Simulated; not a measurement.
## Effect of pressure 15 GPa on LuPd3

The parent structure is LuPd3 in the Cu3Au type structure (space group Pm-3m, No. 221; a = 4.0496 Å).

It is then changed as follows: a hydrostatic pressure of 15 GPa.

Level of theory: plane-wave PAW DFT at the r2SCAN level (unnamed code 500 eV), no SOC. k-mesh 12×12×12 (Γ-centred); smearing 0.05 eV (Fermi–Dirac).

The volume per atom falls by 1.31 Å³, from 16.60 Å³ to 15.29 Å³ and the lattice parameter a falls by 0.110 Å, from 4.050 Å to 3.940 Å. The enthalpy H = E + PV relative to the base's energy is +1.49 eV/atom and the band gap stays zero.

Load acts through the strain it causes; cell and atoms are relaxed under it. No phonon test of stability was made. No other phases were tried under pressure. The final runs are not spin-polarised.
